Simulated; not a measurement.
## How far PBE and r2SCAN part for CsPbCl3

Consider CsPbCl$_{3}$ in the cubic perovskite structure (space group Pm-3m, No. 221; a = 5.736 Å).

(Cell as relaxed with PBE.)

Levels (PAW): PBE (420 eV, no spin-orbit coupling); r2SCAN (500 eV, no spin-orbit coupling).

Each level relaxes its own structure.

```csv
quantity,PBE,r2SCAN
volume per atom,37.74 Å³,…
lattice parameter a,5.736 Å,…
band gap,2.21 eV,…
gap character,direct at R,…
"electron mass (degenerate bands, along [100])","0.12, 0.93, 0.93 mₑ",…
hole mass,0.22 mₑ,…
```

Question: What does r2SCAN give?

Answer: 
- volume per atom, r2SCAN: 36.52 Å³
- lattice parameter a, r2SCAN: 5.674 Å
- band gap, r2SCAN: 2.46 eV
- gap character, r2SCAN: direct at R
- electron mass (degenerate bands, along [100]), r2SCAN: 0.12, 0.88, 0.88 mₑ
- hole mass, r2SCAN: 0.21 mₑ

PBE's volume per atom lies 1.213 Å³ above r2SCAN's (3.3 %); PBE's lattice parameter a lies 0.062 Å above r2SCAN's (1.1 %); PBE's band gap lies 0.25 eV below r2SCAN's; the two agree on the gap character. Neither level is exact; r2SCAN is the comparison here, not a measurement.

With Pb present, leaving out spin-orbit coupling can change the band edges. Masses are band curvatures over ±0.01 Å⁻¹ around the edge. No phonon test of stability was made. Many cubic perovskites are stable only at high temperature; tilts and polar distortions were not tested. This is not the structure that CsPbCl3 has at room temperature and ambient pressure.
